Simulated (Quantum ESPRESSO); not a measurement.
A worked fit of the energy against the cutoff, with one run withheld: C (P3m1, 4 atoms in the cell)

```
CELL_PARAMETERS angstrom
      1.23369    -2.13681     0.00000
      1.23369     2.13681     0.00000
      0.00000     0.00000     6.73013
ATOMIC_POSITIONS crystal
  C  0.00000 0.00000 0.25743
  C  0.00000 0.00000 0.75000
  C  0.33333 0.66667 0.25000
  C  0.66667 0.33333 0.75000
```

Computed with PBEsol, PseudoDojo standard norm-conserving (PBESOL) pseudopotentials (plane waves; Quantum ESPRESSO).

Base settings: ecutwfc = 85 Ry; occupations = smearing; smearing = gauss; degauss = 0.0073499 Ry; potentials = {C: C.upf}; K_POINTS = automatic 5 5 2 0 0 0; conv_thr = 1e-09 Ry; mixing_beta = 0.7.

The last step of the ladder, which sets the zero, is ecutwfc = 204 Ry.

The starting cell has typed, rounded lattice constants, without a prior relaxation at this level. Its lattice was rescaled by up to half a per cent. One atom was moved a little off its site on purpose.

An empirical form for the window shown: the miss falls exponentially with the largest wave vector, which goes as √cutoff: ln(ΔF) = a + b·√cutoff.

```
ecutwfc  √cutoff (√Ry)  F less the last step's (meV/atom)  ln of it
-------  -------------  ---------------------------------  --------
34 Ry            5.831                            1160.28     7.056
38 Ry            6.164                             759.02     6.632
42 Ry            6.481                                  ?         ?
47 Ry            6.856                             254.39     5.539
51 Ry            7.141                             146.70     4.988
```

**Question.** Fit the line to the 4 rows given and predict the withheld one.

**Answer.** Means: x̄ = 6.4980, ȳ = 6.0537. Σ(x − x̄)(y − ȳ) = -1.731 and Σ(x − x̄)² = 1.098, so b = -1.577 and a = ȳ − b·x̄ = 16.301; ΔF halves for each 0.44 in √cutoff. The largest residual of the fitted rows is 0.052. At x = 6.481 the line gives 6.080, that is 437 meV/atom. The run gave 479.62 meV/atom, a miss of 42.62 meV/atom (9 %). The table is a window of a longer ladder. The rows were chosen because the form fits them, the withheld one included, so this shows the method and is no test of the form.

Left out of this page: 10 runs of the series outside the window shown, repeating another row's setting, or not comparable.
